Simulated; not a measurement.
# BaTiO3, response to strain

The parent structure is BaTiO₃ in the cubic perovskite structure (space group Pm-3m, No. 221).

```xyz
5
Lattice="4.0192 0.0000 0.0000 0.0000 4.0192 0.0000 0.0000 0.0000 4.0192" Properties=species:S:1:pos:R:3 pbc="T T T"
Ba     0.0000     0.0000     0.0000
Ti     2.0096     2.0096     2.0096
O      2.0096     0.0000     2.0096
O      0.0000     2.0096     2.0096
O      2.0096     2.0096     0.0000
```

Cartesian axes are those of the cell as printed.

Strains are applied to the cell and any free atomic positions relax; under biaxial strain the out-of-plane vector relaxes too.

The values are results of PBE, PAW, 420 eV (no SOC), not measurements.

| case | band gap | ratio −ε⊥/ε∥ | hole mass |
|---|---|---|---|
| base | 1.78 eV | – | – |
| biaxial strain +0.50 %, plane normal [111], relaxed out of plane | 1.74 eV | – | 2.3 mₑ out of plane, 0.97 mₑ in plane (at R) |
| biaxial strain +1.00 %, plane normal [111], relaxed out of plane | 1.70 eV | 0.50 | 2.3 mₑ out of plane, 0.99 mₑ in plane (at R) |
| biaxial strain +1.50 %, plane normal [111], relaxed out of plane | 1.66 eV | 0.50 | 2.3 mₑ out of plane, 1.00 mₑ in plane (at R) |
| biaxial strain +2.00 %, plane normal [111], relaxed out of plane | (withheld) | 0.49 | 2.2 mₑ out of plane, 1.0 mₑ in plane (at R) |
| biaxial strain +2.50 %, plane normal [111], relaxed out of plane | (withheld) | 0.48 | 2.2 mₑ out of plane, 1.0 mₑ in plane (at R) |

Q: Complete the table.

A: 
- biaxial strain +2.00 %, plane normal [111], relaxed out of plane, band gap: 1.61 eV
- biaxial strain +2.50 %, plane normal [111], relaxed out of plane, band gap: 1.57 eV

Effective masses come from finite differences of ±0.01 Å⁻¹. Whether these cells are dynamically stable was not tested. All final runs are without spin polarisation. Many cubic perovskites are stable only at high temperature; tilts and polar distortions were not tested. This is not the structure that BaTiO3 has at room temperature and ambient pressure.
